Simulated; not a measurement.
Consider this model of liquid or glassy (it is in mid-quench) Al30O33N8. The frame is taken from the quench, at a set temperature of 1440 K (mean kinetic temperature of the ramp that ends there 1652 K), run with the CHGNet potential and a short-range wall. O and N atoms were pushed apart under 1.9 Å during the dynamics, to hinder bonds among them. The volume is set by the preparation, not predicted. It is a model cell: composition and starting density were chosen by hand, and all elements were melted together. The stretch lasted under a few ps.

```yaml
crystal:
  lattice:
    - [9.29103, 0.00000, 0.00000]
    - [0.00000, 9.29103, 0.00000]
    - [0.00000, 0.00000, 9.29103]
  atoms:
    - { symbol: Al, position: [0.77936, 0.83890, 0.93731] }
    - { symbol: Al, position: [0.19832, 0.18071, 0.37428] }
    - { symbol: Al, position: [0.00370, 0.49063, 0.60152] }
    - { symbol: Al, position: [0.99424, 0.31850, 0.84150] }
    - { symbol: Al, position: [0.87912, 0.21954, 0.45820] }
    - { symbol: Al, position: [0.96527, 0.94491, 0.33373] }
    - { symbol: Al, position: [0.37324, 0.95309, 0.40771] }
    - { symbol: Al, position: [0.60010, 0.01691, 0.66794] }
    - { symbol: Al, position: [0.77967, 0.04004, 0.16331] }
    - { symbol: Al, position: [0.13114, 0.06180, 0.05314] }
    - { symbol: Al, position: [0.74491, 0.47943, 0.02983] }
    - { symbol: Al, position: [0.06352, 0.11526, 0.65848] }
    - { symbol: Al, position: [0.18534, 0.69316, 0.58354] }
    - { symbol: Al, position: [0.02666, 0.74582, 0.04605] }
    - { symbol: Al, position: [0.50771, 0.61986, 0.12616] }
    - { symbol: Al, position: [0.38932, 0.13380, 0.86024] }
    - { symbol: Al, position: [0.22874, 0.79522, 0.24981] }
    - { symbol: Al, position: [0.51989, 0.51726, 0.87212] }
    - { symbol: Al, position: [0.21430, 0.54554, 0.88662] }
    - { symbol: Al, position: [0.70159, 0.29103, 0.74180] }
    - { symbol: Al, position: [0.83302, 0.58995, 0.34250] }
    - { symbol: Al, position: [0.05843, 0.39356, 0.14741] }
    - { symbol: Al, position: [0.60355, 0.80545, 0.36566] }
    - { symbol: Al, position: [0.31436, 0.46413, 0.36608] }
    - { symbol: Al, position: [0.64868, 0.52066, 0.53804] }
    - { symbol: Al, position: [0.50661, 0.01663, 0.11612] }
    - { symbol: Al, position: [0.33251, 0.82420, 0.86881] }
    - { symbol: Al, position: [0.87246, 0.80721, 0.67476] }
    - { symbol: Al, position: [0.53878, 0.22131, 0.43252] }
    - { symbol: Al, position: [0.34660, 0.31116, 0.07655] }
    - { symbol: O, position: [0.35632, 0.18756, 0.47140] }
    - { symbol: O, position: [0.90198, 0.13397, 0.28691] }
    - { symbol: O, position: [0.03595, 0.21861, 0.03071] }
    - { symbol: O, position: [0.77558, 0.35668, 0.90097] }
    - { symbol: O, position: [0.98330, 0.67821, 0.58759] }
    - { symbol: O, position: [0.70763, 0.71491, 0.52963] }
    - { symbol: O, position: [0.18416, 0.12306, 0.81453] }
    - { symbol: O, position: [0.24911, 0.81144, 0.46091] }
    - { symbol: O, position: [0.05067, 0.72675, 0.26005] }
    - { symbol: O, position: [0.60908, 0.46208, 0.72520] }
    - { symbol: O, position: [0.39560, 0.97107, 0.77396] }
    - { symbol: O, position: [0.64365, 0.63277, 0.29810] }
    - { symbol: O, position: [0.32376, 0.34493, 0.88954] }
    - { symbol: O, position: [0.94370, 0.76150, 0.86167] }
    - { symbol: O, position: [0.43471, 0.65839, 0.95321] }
    - { symbol: O, position: [0.78149, 0.88195, 0.30389] }
    - { symbol: O, position: [0.64366, 0.97331, 0.02152] }
    - { symbol: O, position: [0.21990, 0.69749, 0.76829] }
    - { symbol: O, position: [0.73491, 0.67510, 0.00647] }
    - { symbol: O, position: [0.69712, 0.87684, 0.75867] }
    - { symbol: O, position: [0.53448, 0.92639, 0.49580] }
    - { symbol: O, position: [0.95435, 0.96686, 0.61337] }
    - { symbol: O, position: [0.07398, 0.22139, 0.49877] }
    - { symbol: O, position: [0.54512, 0.18469, 0.76936] }
    - { symbol: O, position: [0.19458, 0.52642, 0.51025] }
    - { symbol: O, position: [0.60910, 0.12856, 0.24843] }
    - { symbol: O, position: [0.90777, 0.93874, 0.06096] }
    - { symbol: O, position: [0.35370, 0.64045, 0.25284] }
    - { symbol: O, position: [0.06870, 0.47127, 0.77970] }
    - { symbol: O, position: [0.88788, 0.47925, 0.17457] }
    - { symbol: O, position: [0.10141, 0.54316, 0.03066] }
    - { symbol: O, position: [0.45516, 0.87845, 0.25334] }
    - { symbol: O, position: [0.91547, 0.22914, 0.70203] }
    - { symbol: N, position: [0.69655, 0.18852, 0.55430] }
    - { symbol: N, position: [0.55015, 0.45291, 0.05457] }
    - { symbol: N, position: [0.84420, 0.43747, 0.47265] }
    - { symbol: N, position: [0.14574, 0.99999, 0.29823] }
    - { symbol: N, position: [0.20081, 0.86038, 0.02888] }
    - { symbol: N, position: [0.22165, 0.32402, 0.23502] }
    - { symbol: N, position: [0.36354, 0.11497, 0.06923] }
    - { symbol: N, position: [0.50268, 0.41779, 0.44343] }
```

Computed with PBE, scalar-relativistic without spin-orbit coupling (plane waves to 420 eV, PAW). Sampling: the zone centre alone; Fermi-Dirac width 0.1 eV; no spin polarisation.

What static pressure (without the ions' kinetic part) does the frame have on this sampling and cutoff?

1.68 GPa

Give the DFT forces beside those of the CHGNet potential, and the mean absolute difference of the components.


| atom | Fx | Fy | Fz | Fx CHGNet | Fy CHGNet | Fz CHGNet |
|---|---|---|---|---|---|---|
| Al1 | -1.02 | 1.95 | -0.39 | -0.73 | 1.45 | -0.33 |
| Al2 | 0.23 | -1.01 | -2.84 | 0.19 | -0.73 | -2.47 |
| Al3 | -0.45 | -0.28 | -2.96 | -0.61 | -0.31 | -2.22 |
| Al4 | -1.04 | -2.71 | 4.30 | -0.91 | -2.18 | 3.73 |
| Al5 | -2.97 | 1.90 | 0.76 | -2.19 | 1.69 | 0.47 |
| Al6 | -0.63 | -1.46 | 0.34 | -0.74 | -1.42 | 0.68 |
| Al7 | -2.18 | 1.60 | 2.06 | -1.84 | 1.29 | 1.58 |
| Al8 | -0.31 | 0.23 | -0.85 | -0.41 | -0.08 | -0.67 |
| Al9 | -2.12 | 0.17 | 1.76 | -1.69 | 0.06 | 1.31 |
| Al10 | 2.55 | -3.31 | 0.27 | 2.51 | -3.09 | 0.05 |
| Al11 | 0.63 | 1.40 | 3.10 | 0.85 | 1.69 | 2.52 |
| Al12 | 0.61 | -1.74 | 1.60 | 0.58 | -1.66 | 1.37 |
| Al13 | -1.41 | 1.37 | -0.30 | -1.02 | 1.32 | -0.05 |
| Al14 | 0.79 | 0.94 | -0.35 | 0.55 | 0.60 | -0.48 |
| Al15 | 0.47 | 1.06 | 4.50 | 0.33 | 1.14 | 3.63 |
| Al16 | -2.65 | 1.61 | 0.16 | -2.78 | 1.53 | 0.51 |
| Al17 | -0.17 | 0.27 | -1.16 | 0.10 | 0.30 | -0.60 |
| Al18 | -0.33 | -2.37 | 0.26 | -0.57 | -2.02 | 0.17 |
| Al19 | 0.18 | -1.38 | -1.53 | 0.46 | -1.22 | -1.13 |
| Al20 | -0.36 | -1.72 | -2.43 | -0.03 | -1.01 | -1.83 |
| Al21 | 0.21 | 0.24 | -1.13 | 0.44 | 0.13 | -0.87 |
| Al22 | -1.06 | -0.52 | -0.55 | -0.88 | -0.38 | -0.82 |
| Al23 | 3.84 | 0.01 | 1.66 | 3.13 | 0.03 | 1.26 |
| Al24 | 2.45 | 1.30 | 0.76 | 1.74 | 1.08 | 0.45 |
| Al25 | -0.69 | -0.40 | -1.04 | -0.41 | -0.24 | -0.41 |
| Al26 | -0.86 | 0.80 | 4.96 | -0.93 | 0.08 | 4.51 |
| Al27 | -1.99 | 0.01 | 1.73 | -1.63 | -0.41 | 1.66 |
| Al28 | -1.02 | -0.41 | -0.12 | -0.95 | -0.41 | -0.07 |
| Al29 | 2.29 | 1.68 | -0.97 | 1.94 | 1.02 | -1.11 |
| Al30 | 2.57 | -0.22 | 1.01 | 1.92 | 0.11 | 0.63 |
| O31 | 0.10 | -3.84 | -0.42 | -0.06 | -3.09 | -0.24 |
| O32 | -0.31 | -0.13 | 0.31 | -0.43 | 0.11 | 0.59 |
| O33 | -1.34 | 4.19 | -0.92 | -1.34 | 3.67 | -0.63 |
| O34 | 3.80 | -1.09 | -0.31 | 3.24 | -1.30 | -0.59 |
| O35 | 1.33 | 0.41 | -0.17 | 1.09 | 0.19 | -0.30 |
| O36 | 0.71 | -1.66 | 0.50 | 0.63 | -1.69 | 0.31 |
| O37 | -1.95 | 0.39 | -1.43 | -1.78 | 0.33 | -1.02 |
| O38 | 1.70 | 1.00 | -0.04 | 1.46 | 0.89 | -0.32 |
| O39 | -2.74 | 0.14 | -0.92 | -2.21 | 0.43 | -1.04 |
| O40 | 0.36 | 1.59 | -1.74 | 0.48 | 0.99 | -1.84 |
| O41 | 1.65 | -3.05 | -0.92 | 1.63 | -2.54 | -0.73 |
| O42 | -0.36 | -0.36 | -2.76 | -0.49 | -0.61 | -2.22 |
| O43 | -0.35 | 3.82 | 0.00 | 0.14 | 2.68 | -0.08 |
| O44 | -0.55 | 0.30 | -0.47 | -0.47 | 0.47 | -0.21 |
| O45 | -2.94 | 3.70 | -2.48 | -3.09 | 4.04 | -2.15 |
| O46 | 0.33 | 0.58 | 0.01 | 0.20 | 0.60 | -0.22 |
| O47 | 3.86 | -1.53 | -1.80 | 3.75 | -1.28 | -1.76 |
| O48 | 2.30 | 0.18 | 0.23 | 1.85 | 0.48 | 0.41 |
| O49 | -1.62 | -2.38 | 0.97 | -1.40 | -2.30 | 0.88 |
| O50 | 1.67 | 0.25 | 0.36 | 1.41 | 0.54 | 0.26 |
| O51 | -0.33 | 1.19 | 1.99 | -0.06 | 1.23 | 1.89 |
| O52 | 0.94 | 0.00 | -1.55 | 0.75 | -0.08 | -1.33 |
| O53 | -1.14 | 0.56 | 1.24 | -1.17 | 0.60 | 1.08 |
| O54 | 0.45 | -0.73 | 1.23 | 0.48 | -0.78 | 0.91 |
| O55 | -0.56 | -2.28 | -0.53 | -0.28 | -2.36 | -0.74 |
| O56 | -0.29 | -0.04 | -0.02 | -0.32 | 0.28 | 0.28 |
| O57 | 1.24 | 0.11 | 0.02 | 1.23 | 0.01 | -0.01 |
| O58 | -0.58 | -2.06 | -0.65 | -0.62 | -1.89 | -0.42 |
| O59 | -0.01 | -0.43 | -1.19 | 0.14 | -0.22 | -1.18 |
| O60 | -1.21 | -0.30 | 0.31 | -1.30 | -0.37 | 0.38 |
| O61 | 0.44 | 0.57 | 1.00 | 0.35 | 0.84 | 1.03 |
| O62 | -0.06 | 0.11 | -1.68 | -0.17 | 0.05 | -1.30 |
| O63 | -0.28 | 0.72 | 0.97 | -0.32 | 0.63 | 0.91 |
| N64 | -0.02 | -1.31 | 0.22 | -0.20 | -1.35 | 0.01 |
| N65 | -0.16 | -3.36 | 0.16 | 0.11 | -3.50 | 0.36 |
| N66 | 1.17 | 0.16 | 1.35 | 0.90 | 0.45 | 1.12 |
| N67 | 3.18 | 0.93 | -0.98 | 2.95 | 0.78 | -0.96 |
| N68 | 0.26 | -0.93 | 0.28 | 0.01 | -0.52 | 0.17 |
| N69 | 0.15 | 2.53 | 0.98 | 0.23 | 2.29 | 1.11 |
| N70 | -3.29 | 2.29 | -3.02 | -3.06 | 2.09 | -3.13 |
| N71 | -1.13 | 0.75 | -0.74 | -0.66 | 0.85 | -0.74 |
(forces in eV/Å)
Mean absolute difference 0.239 eV/Å against an r.m.s. DFT component of 1.60 eV/Å.
